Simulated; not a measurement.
Base system: RbBr in the rock salt structure (space group Fm-3m, No. 225; a = 6.8433 Å). Axes: x, y, z lie along the cube axes.

All numbers come from PBEsol, without spin-orbit coupling.

One thing is altered: the cell is stretched by 1.00 % along z with no lateral relaxation, atoms relaxed at fixed cell.

Question: Predict the stress tensor and what it implies for the stiffness.

Answer: Stress of the strained cell less that of the base (GPa, compression positive):
```
  -0.04    0.00    0.00
   0.00   -0.04    0.00
   0.00    0.00   -0.31
```

Then −Δσ_ii/ε with ε = 0.0100 gives relaxed-ion elastic constants: C33 ≈ 31 GPa.

No phonon test of stability was made.
